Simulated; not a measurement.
Defect: Cu-vacancy pair (Cu on one host W site, one W site vacant) in WN (P-6m2), neutral cell. The step: direct exchange of Cu with the vacancy (Cu-vacancy distance between ideal sites 2.87 Å throughout); the atom moves 1.57 Å along (0.00, 0.55, 0.00) of the unit cell; the moving atom starts with neighbours 2 N at 2.01, 2 N at 2.35 Å and ends with 2 N at 2.01, 2 N at 2.35 Å. DFT values are from the program (plane-wave PAW, 420 eV unless said) in a cell of 54 host sites, spin-restricted, static, with no finite-size correction. The host's phase is taken as given; its stability against other phases was not computed. Forms of the defect that were not tried may lie lower. For the PBE band: the saddle point's order was not checked, and it lies on a symmetry element of the cell, where a band can be held.

```csv
Level,Forward barrier (eV),Cost of the band or of the saddle's single point
"CHGNet universal potential (has no charge state), its own band",0.10,-
"PBE, a 2×2×2 k-point mesh shifted by half a step along c, band relaxed",0.10,roughly 80 core-minutes
"PBE, a 4×4×3 k-point mesh shifted by half a step along c, same geometries",0.07,roughly 13 core-minutes
"r2SCAN at 500 eV, a 2×2×2 k-point mesh shifted by half a step along c, same geometries",(withheld),about 5 core-minutes (a rough figure)
```

Problem. Complete the blanks.

Solution. 
- r2SCAN at 500 eV, a 2×2×2 k-point mesh shifted by half a step along c, same geometries, Forward barrier (eV): 0.03. This value isn't converged in k-points: between the two meshes the PBE barrier falls from 0.10 to 0.07 eV, a shift about as large as the r2SCAN barrier itself.

The program is a first-principles code.
